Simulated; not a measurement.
**A computed series for hypothetical P4_2/mnm MgO: carrier doping**

Base system: MgO (space group P4_2/mnm, No. 136; a = 5.565 Å, c = 3.292 Å; a hypothetical phase, not in the database extracts checked).

Carriers are added at fixed cell with a uniform background; the Fermi–Dirac width is that of 300 K. The atoms relax within the fixed cell. All runs are without spin polarisation; holes in flat oxygen 2p bands can favour a ferromagnetic state, which was not tried.

Levels (PAW): PBE (420 eV, scalar-relativistic without spin-orbit coupling); PBEsol (420 eV, no spin-orbit coupling).

The base cell above is that of PBE; each level relaxes its own structures.

Notes on the quantities. Fermi level from band edge: Fermi level relative to the doped band's edge (positive inside the band; to 0.05 eV).

```csv
case,"Fermi level from band edge, PBE","Fermi level from band edge, PBEsol"
electrons 2.0×10^21 cm⁻³,+1.25 eV,+1.25 eV
electrons 3.0×10^21 cm⁻³,+1.50 eV,+1.50 eV
electrons 5.0×10^21 cm⁻³,+1.95 eV,+2.00 eV
electrons 1.0×10^22 cm⁻³,+2.70 eV,+2.70 eV
holes 2.0×10^21 cm⁻³,+0.05 eV,+0.05 eV
holes 3.0×10^21 cm⁻³,+0.10 eV,+0.10 eV
holes 5.0×10^21 cm⁻³,+0.10 eV,+0.10 eV
holes 1.0×10^22 cm⁻³,+0.15 eV,+0.15 eV
```

The two levels differ by at most about 0.05 eV. They put the cases in the same order.

Carriers are added with a uniform compensating background; total energy and stress of such cells depend on the potential's zero and are not compared; many-body gap narrowing is missing at this level. No phonon test of stability was made.
